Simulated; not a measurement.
Surface energy of the (21-31) surface of Y2C in its 1x1 cell (cut with top plane Y, bottom plane Y), outermost plane spacing 0.31 Å in the ideal cut, worked from total energies, which count from the potentials' own zero.

Calculation: PBE (plane waves to 420 eV, PAW).

Model: 27-atom slab, C9Y18, 10.0 Å thick at the start (thin: gaps and levels are the slab's own), 6x4x1 mesh, Fermi-Dirac 0.1 eV, dipole correction, all atoms relaxed; symmetry of the start imposed; no spin, no spin-orbit, no U.

```json
[
 {"quantity": "slab, C9Y18", "value": "-71533.8812 eV"},
 {"quantity": "bulk cell, CY2, on the slab's in-plane mesh", "value": "-7949.2095 eV"},
 {"quantity": "area of one face", "value": "58.716 Å²"}
]
```

Task: What surface energy follows, as the mean over the slab's two faces?

Result: the slab holds N = 9 bulk cells, so E(slab) − N·E(bulk) = 9.0 eV. Divided by 2A = 117.43 Å² this is 76.7 meV/Å², and with 1 eV/Å² = 16.02 J/m², γ = 1.23 J/m².
